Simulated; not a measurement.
Defect: Cu vacancy in Cu3Au (Pm-3m), neutral cell. Method: PBE, PAW (plane waves to 420 eV).

Input file:

Input:
```yaml
crystal:
  lattice:
    - [7.5625588, 0.0, 0.0]
    - [0.0, 7.5625588, 0.0]
    - [0.0, 0.0, 7.5625588]
  atoms:
    - { symbol: Cu, position: [0.0007134, 0.2505625, 0.7505322] }
    - { symbol: Cu, position: [-0.0008089, 0.7499839, 0.250819] }
    - { symbol: Cu, position: [-0.0005448, 0.7507234, 0.7502379] }
    - { symbol: Cu, position: [0.5008239, 0.2502489, 0.2512604] }
    - { symbol: Cu, position: [0.4997405, 0.250094, 0.7507683] }
    - { symbol: Cu, position: [0.5012459, 0.7509465, 0.2508378] }
    - { symbol: Cu, position: [0.4995582, 0.7503873, 0.7508198] }
    - { symbol: Cu, position: [0.2603223, -0.0055384, 0.2521384] }
    - { symbol: Cu, position: [0.2449818, -0.0011429, 0.7504577] }
    - { symbol: Cu, position: [0.2481658, 0.5008834, 0.251675] }
    - { symbol: Cu, position: [0.2456566, 0.5022389, 0.7505505] }
    - { symbol: Cu, position: [0.7491974, 0.0006177, 0.252378] }
    - { symbol: Cu, position: [0.7548328, -0.0018763, 0.7499781] }
    - { symbol: Cu, position: [0.7546939, 0.4950924, 0.2580431] }
    - { symbol: Cu, position: [0.7537448, 0.5026264, 0.7505311] }
    - { symbol: Cu, position: [0.25155, 0.2580603, 0.0095614] }
    - { symbol: Cu, position: [0.2624224, 0.2571254, 0.5034534] }
    - { symbol: Cu, position: [0.2459039, 0.7502989, -0.0009809] }
    - { symbol: Cu, position: [0.2453675, 0.7500846, 0.5021697] }
    - { symbol: Cu, position: [0.7502106, 0.2442811, -0.0063406] }
    - { symbol: Cu, position: [0.7441502, 0.2441965, 0.5128907] }
    - { symbol: Cu, position: [0.754847, 0.75087, -0.0006838] }
    - { symbol: Cu, position: [0.7543092, 0.7501206, 0.5018447] }
    - { symbol: Au, position: [-0.0112848, 0.0076959, 0.0115846] }
    - { symbol: Au, position: [0.0046903, 0.0051927, 0.5019759] }
    - { symbol: Au, position: [-0.0069078, 0.4897206, 0.0126233] }
    - { symbol: Au, position: [0.0003892, 0.5029606, 0.4944417] }
    - { symbol: Au, position: [0.4998571, -0.0012231, -0.0011814] }
    - { symbol: Au, position: [0.4997533, -0.0023828, 0.502871] }
    - { symbol: Au, position: [0.4999327, 0.5019095, -0.0012233] }
    - { symbol: Au, position: [0.4997111, 0.5024995, 0.5023275] }
  symmetry: { detect: false }
basis:
  ecutwfc: 420
  ecutrho_ratio: 4
  xc_grid: 2
kpoints:
  mp_grid: { grid: [2, 2, 2], shift: [0.5, 0.5, 0.5] }
hamiltonian:
  xc: pbe
  dispersion: none
  pseudopotentials: { kind: paw }
scf:
  occupations: { method: fermi_dirac, width: 0.1 }
  n_extra_bands: 43
  lower_state_search: "off"
relax:
  f_tol: 0.025
  max_steps: 70
  adjacent_minimum: "off"
  escape_saddle: false
output:
  forces: true
```

Output (shortened: later set-up and iteration lines, positions, band rows cut):

```
Relaxation: its limit of steps is 70 (relax.max_steps)
WARN dft: RAYON_NUM_THREADS=4 ignored (pool sized by the plan → 4); use --threads N
Pseudopotentials: kind: paw
Pseudopotential: Cu, paw, valence charge 19
Pseudopotential: Au, paw, valence charge 19
Functional definition: PBE
Crystal: 31 atoms, lattice volume = 432.520 Å³
Basis set: ecut = 420 eV, 8385 PW (Γ), exchange–correlation on 108×108×108 points (8 copies of the dense FFT grid, shifted against one another)
Bands: 338, of which v1, the nominal top of the filled ones, is band 295 counted from 1 (294 counted from 0)
Symmetry: 1 space group operations
k-points: 4 of 8 (time reversal used)
Initial density: superposition of atomic densities (neutral atoms: chi_scale 0, normalization atom), corrected by the library's trained network
Initial wavefunctions: pseudopotential atomic-orbital guess
Eigensolver: davidson
Functional: x = pbe(κ = 0.804, μ = 0.2195149727645171), c = pbe(β = 0.06672455060314922)
SCF iter   1: F=—  HF=-257572.824271 eV  |F-HF|=—  |Δ(HF+E_count)|=         —  Δρ=2.79e-3  dr2=6.80e-2  ethr=1.77e-3  ⟨swp⟩=4.0  Hψ=3938  notcnv=0  defer=83
all-band conjugate gradients solve this SCF's bands
preconditioner: auto → LDOS
SCF iter   2: F=—  HF=-257572.827246 eV  |F-HF|=—  |Δ(HF+E_count)|=   2.98e-3  Δρ=3.05e-3  dr2=2.64e-2  ethr=1.15e-5  ⟨swp⟩=2.0  Hψ=2356  notcnv=0  defer=104
SCF iter   3: F=—  HF=-257572.825003 eV  |F-HF|=—  |Δ(HF+E_count)|=   2.24e-3  Δρ=2.28e-3  dr2=1.56e-2  ethr=4.48e-6  ⟨swp⟩=2.0  Hψ=2436  notcnv=0  defer=104
SCF iter   4: F=—  HF=-257572.820556 eV  |F-HF|=—  |Δ(HF+E_count)|=   4.45e-3  Δρ=7.75e-4  dr2=3.23e-3  ethr=2.65e-6  ⟨swp⟩=2.0  Hψ=1714  notcnv=0  defer=104
SCF iter   5: F=—  HF=-257572.820039 eV  |F-HF|=—  |Δ(HF+E_count)|=   5.18e-4  Δρ=2.75e-4  dr2=4.86e-4  ethr=5.48e-7  ⟨swp⟩=2.0  Hψ=1740  notcnv=0  defer=104
SCF iter   6: F=—  HF=-257572.819972 eV  |F-HF|=—  |Δ(HF+E_count)|=   6.71e-5  Δρ=9.85e-5  dr2=4.76e-5  ethr=8.25e-8  ⟨swp⟩=2.0  Hψ=1908  notcnv=0  defer=104
SCF iter   7: F=-257572.819964 eV  HF=-257572.819968 eV  |F-HF|=4.18e-6  |Δ(HF+E_count)|=   3.47e-6  Δρ=3.59e-5  dr2=5.13e-6  ethr=2.65e-9  ⟨swp⟩=4.0  Hψ=3760  notcnv=0
SCF 1 converged in 7 iterations: F = -257572.819964 eV  dr2 = 5.13e-6
relax step   1: F+E_penalty+E_count = -257572.81996410 eV  Δ(F+E_penalty+E_count) = +0.000e0 eV  max|allowed force component| = 9.835e-1 eV/Å  Δτ_max = 0.0000 Å  (7 SCF iters, dr2 threshold 1.56e-5 eV, accepted)
density extrapolation: transplant  |δρ|_rms = 5.467e-2 e/Å³  SAD shift = 2.621e-1 e/Å³
SCF 2 converged in 7 iterations: F = -257572.997334 eV  dr2 = 1.94e-5
relax step   2: F+E_penalty+E_count = -257572.99733353 eV  Δ(F+E_penalty+E_count) = -1.774e-1 eV  max|allowed force component| = 2.494e-1 eV/Å  Δτ_max = 0.0678 Å  (7 SCF iters, dr2 threshold 6.05e-5 eV, accepted)
density extrapolation: transplant  |δρ|_rms = 5.465e-2 e/Å³  SAD shift = 3.403e-1 e/Å³
SCF 3 converged in 8 iterations: F = -257573.035250 eV  dr2 = 1.88e-6
relax step   3: F+E_penalty+E_count = -257573.03524990 eV  Δ(F+E_penalty+E_count) = -3.792e-2 eV  max|allowed force component| = 5.712e-3 eV/Å  Δτ_max = 0.0631 Å  (8 SCF iters, dr2 threshold 3.89e-6 eV, accepted)
SCF 4 converged in 4 iterations: F = -257573.035251 eV  dr2 = 5.78e-8
relax step   4: F+E_penalty+E_count = -257573.03525140 eV  Δ(F+E_penalty+E_count) = -1.501e-6 eV  max|allowed force component| = 5.531e-3 eV/Å  Δτ_max = 0.0000 Å  (4 SCF iters, accepted)
SCF converged after 4 iterations
Stability not checked (too_few_readings)
Free energy (F): -257573.035251 eV
Harris-Foulkes:  -257573.035251 eV  (|F-HF|=6.95e-8)
Internal energy: -257572.362222 eV  (E = F + TS)
E sigma→0 (E₀):  -257572.698737 eV
Entropy (-TS):   -0.673029 eV (-21.711 meV/atom)
Fermi energy:    16.897555 eV
--- Per-component energies (eV) ---
  E_band       = -10406.375825
  E_kinetic    = 11723.208017
  E_local      = -113436.988532  (includes V_loc(G=0)·N_el)
  E_nonlocal   = 9619.472710
  E_hartree    = 49963.445178
  E_xc         = -3872.656553
  E_vxc        = -4844.940956  (∫ρ·V_xc dr)
  E_paw        = -115956.780895  (= ΣΔE_a)
  E_vpaw       = -13393.999773  (= ΣTr[D̂ρ^β])
  E_aug_tail   = 0.017207  (compensation charges beyond the density's cutoff)
  E_ewald      = -95612.079355
  E_smearing   = -0.673029  (= −TS)
  E_closure    = 0.000000  (closes the sum)
  Σ components = -257573.035251   (vs F -257573.035251, Δ=0.00e0)
  [band-id]    e_kinetic+e_local+e_nonlocal+2·e_hartree+e_vxc+e_vpaw+e_augmentation_tail = -10406.340971   (vs E_band -10406.375825, Δ=3.49e-2)
--- Forces (eV/Å), atoms counted from 1 ---
  atom   1  Cu    -0.00251682     0.00000244    -0.00082289
  atom   2  Cu     0.00083125     0.00201076     0.00183469
  atom   3  Cu     0.00063178     0.00025727     0.00235811
  atom   4  Cu    -0.00075707    -0.00040478    -0.00008770
  atom   5  Cu     0.00286274    -0.00007372    -0.00041088
  atom   6  Cu    -0.00178212     0.00055907    -0.00061463
  atom   7  Cu     0.00251887     0.00002141    -0.00008385
  atom   8  Cu    -0.00203836     0.00153837     0.00067255
  atom   9  Cu     0.00006432    -0.00179127     0.00107587
  atom  10  Cu     0.00463727    -0.00051891    -0.00059982
  atom  11  Cu     0.00124788     0.00074413     0.00019100
  atom  12  Cu    -0.00184817    -0.00422678     0.00003664
  atom  13  Cu    -0.00070695    -0.00054593    -0.00112593
  atom  14  Cu    -0.00312527     0.00552957    -0.00142270
  atom  15  Cu    -0.00079641    -0.00049858    -0.00029837
  atom  16  Cu     0.00201088    -0.00323733    -0.00320287
  atom  17  Cu    -0.00356126    -0.00294245     0.00198091
  atom  18  Cu     0.00007058    -0.00082819    -0.00038237
  atom  19  Cu    -0.00062814    -0.00059994     0.00083963
  atom  20  Cu    -0.00202592     0.00195282     0.00400947
  atom  21  Cu     0.00021097     0.00113598    -0.00437625
  atom  22  Cu    -0.00189806     0.00014994    -0.00167872
  atom  23  Cu     0.00005407     0.00089229     0.00348192
  atom  24  Au     0.00533454     0.00075444    -0.00176428
  atom  25  Au    -0.00182090     0.00192309    -0.00382547
  atom  26  Au     0.00173263     0.00063988     0.00031997
  atom  27  Au    -0.00017011    -0.00288708    -0.00163207
  atom  28  Au     0.00105849    -0.00180704     0.00068959
  atom  29  Au     0.00006981    -0.00058752     0.00260878
  atom  30  Au     0.00015055     0.00264635    -0.00072186
  atom  31  Au     0.00017898     0.00015974     0.00294935
  max |Σ_I F_I| component: 3.19e-5 eV/Å
--- Band table ---
  band table: none
--- Relaxed structure (4 steps of the walk, 4 accepted, 0 SCFs on fresh bases) ---
  F+E_penalty+E_count = -257573.03525140 eV   max|allowed force component| = 5.531e-3 eV/Å
```
